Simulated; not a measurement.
Band gap of antifluorite Be2C at several levels of theory

No measured value is used here.

| level (code) | value (eV) | cell (Å³/atom) |
|---|---|---|
| LDA | 1.18 (indirect) | 6.81 |
| PBE | 1.17 (indirect) | 6.81 |
| PBE-D3(BJ) | 1.19 | 6.51 |
| PBE0 | 2.58 (indirect) | 6.81 |
| G0W0@PBE0 | (withheld) | 6.81 |

Question: What belongs in the gaps?

Answer: 
- G0W0@PBE0, value (eV): 2.55 ± 0.002 (indirect)

Computed values are for a static lattice.  A ± on a computed value is a rough bar: the spread of its extrapolation, a floor set from checks against published values, or a statistical error. PBE-D3(BJ): the gap is read on the k mesh or supercell of the run alone and can be too large. G0W0@PBE0: GW on a hybrid start was not checked against another program. Values are at the measured cell; PBE-D3(BJ) at the level's own relaxed cell. Cutoffs and k meshes differ between the levels. The program's density-functional and Hartree–Fock values are scalar-relativistic unless marked +SOC, with PAW data made under PBE.
